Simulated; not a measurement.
We consider L1₀ (CuAu-type) FePt, described by rVV10 (plane waves, PAW).

Run with plane-wave cutoff 520 eV, 20×20×16 k mesh (along the axes of the cell as run), Fermi–Dirac smearing 0.05 eV, spin-polarised with parallel moments, scalar-relativistic PAW data made under PBE.

Response to compression and expansion (c/a of the primitive two-atom tetragonal cell stays close to 1.376):

Shape and atoms are relaxed at each volume.

```csv
V (Å³/atom),P (GPa),moment (μB per cell of 2 atoms)
13.741,8.85,3.20
14.027,4.15,3.23
14.314,0.00,3.27
14.600,-3.68,3.30
14.886,-6.96,3.33
```
